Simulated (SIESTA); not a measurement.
# Converging the k-point mesh at a smearing width of 0.05 eV: Lu (P-3m1, 2 atoms in the cell)

```xyz
2
Lattice="1.7412 -3.0159 0.0000 1.7412 3.0159 0.0000 0.0000 0.0000 5.5222" Properties=species:S:1:pos:R:3 pbc="T T T"
Lu     1.7412     1.0053     1.4306
Lu     1.7412    -1.0053     4.1417
```

Method of the run: GGA PBE, numerical atomic orbitals DZP, PseudoDojo PBE standard norm-conserving potentials (rewritten from UPF to PSML) (SIESTA).

Base settings: XC.functional = GGA; XC.authors = PBE; potentials = PseudoDojo PBE standard; PAO.BasisSize = DZP; PAO.EnergyShift = 0.01 Ry; MeshCutoff = 400 Ry; kgrid.MonkhorstPack = 5 5 3; OccupationFunction = MP; OccupationMPOrder = 0; ElectronicTemperature = 100 meV.

In this ladder: ElectronicTemperature = 50 meV.

The second cell is the first with its lattice scaled by 0.98.

Only quantities that move along the ladder and can be compared are tabulated.

Core times come from one kind of shared machine, to one figure; runs under 30 s give none.

The starting cell has typed, rounded lattice constants, without a prior relaxation at this level. Its lattice was rescaled by up to half a per cent. One atom was moved a little off its site on purpose. Values carry the incompleteness of an atom-centred basis. Without a gap this mesh is coarse (it stands for a supercell whose shortest vector is 17 Å).

| kgrid.MonkhorstPack | free energy less the last step's (meV/atom) | energy of the compressed cell less the first (meV/atom) | pressure (GPa) | largest difference of a force vector from the last step's (eV/Å) | core time / last (rough) |
|---|---|---|---|---|---|
| 4 4 2 | 17.01 | 37.45 | 2.53 | 0.097 | – |
| 5 5 3 | 33.94 | 26.86 | 1.74 | 0.028 | – |
| 6 6 3 | 1.47 | 17.26 | 0.82 | 0.013 | – |
| 7 7 4 | -6.23 | 21.40 | 1.16 | 0.032 | – |
| 8 8 5 | 5.42 | 23.53 | 1.47 | 0.009 | – |
| 10 10 6 | -0.04 | 20.02 | 1.16 | 0.008 | – |
| 12 12 7 | -0.34 | 22.25 | 1.32 | 0.002 | 0.3 |
| 14 14 8 | -0.87 | 21.20 | 1.25 | 0.000 | 0.4 |
| 17 17 10 | -0.26 | 21.36 | 1.26 | 0.001 | 0.6 |
| 21 21 12 | 0.00 | 21.42 | 1.26 | 0.000 | 1 |

Coarsest kgrid.MonkhorstPack that holds the energy of the compressed cell less the first within 0.5 meV/atom of the last step, with all finer ones: 14 14 8, at about 0.4 of the last step's time; the step before is off by 0.83 meV/atom.

Coarsest kgrid.MonkhorstPack that holds the pressure within 1 GPa of the last step, with all finer ones: 5 5 3; the step before is off by 1.3 GPa.

Coarsest kgrid.MonkhorstPack that holds the free energy within 5 meV/atom of the last step, with all finer ones: 10 10 6; the step before is off by 5.4 meV/atom.
